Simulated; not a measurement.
LiNbO3 (R3c) under hydrostatic pressure: hole conductivity mass by PBEsol, rigid bands (plane waves, PAW, scalar-relativistic). The unloaded cell, whose axes the loads refer to:

```yaml
crystal:
  lattice:
    - [2.56719, 1.48217, 4.60837]
    - [-2.56719, 1.48217, 4.60837]
    - [0.00000, -2.96434, 4.60837]
  atoms:
    - { symbol: Li, position: [0.28077, 0.28077, 0.28077] }
    - { symbol: Li, position: [0.78077, 0.78077, 0.78077] }
    - { symbol: Nb, position: [0.99840, 0.99840, 0.99840] }
    - { symbol: Nb, position: [0.49840, 0.49840, 0.49840] }
    - { symbol: O, position: [0.10932, 0.35999, 0.71862] }
    - { symbol: O, position: [0.71862, 0.10932, 0.35999] }
    - { symbol: O, position: [0.35999, 0.71862, 0.10932] }
    - { symbol: O, position: [0.21862, 0.85999, 0.60932] }
    - { symbol: O, position: [0.85999, 0.60932, 0.21862] }
    - { symbol: O, position: [0.60932, 0.21862, 0.85999] }
```

| hydrostatic pressure (GPa) | volume per atom (Å³) | hole conductivity mass (mₑ) |
|---|---|---|
| -2 | 10.72 | 3.60 |
| 0 | 10.52 | 3.56 |
| 5 | 10.11 | ? |
| 15 | 9.48 | 3.83 |

### Question
Fit a straight line to ln(hole conductivity mass) against the load over the rows given, and predict the row at 5 GPa.

### Answer
The means are x̄ = 4.333 GPa and ȳ = 1.2979; Σ(x − x̄)(y − ȳ) = 0.7090 and Σ(x − x̄)² = 172.7, so the slope is 0.411 % per GPa, and the rows given lie within 1.0 % of the line. At 5 GPa the line gives 3.67 mₑ; the calculation gives 3.51 mₑ, 4.6 % from it. The trend may bend over this range, but the change of k-mesh between 0 and 5 GPa may also add to a miss this small.

The k-mesh is 6×6×6 at -2 and 0 GPa and 8×8×8 at 5 and 15 GPa. Masses are for dilute carriers at 300 K, harmonic means over directions unless an axis is named. Spin-orbit coupling is left out. Stresses and pressures are the targets of the relaxation. The structure type is held at every load. Geometry: cell and atoms relaxed with PBEsol.
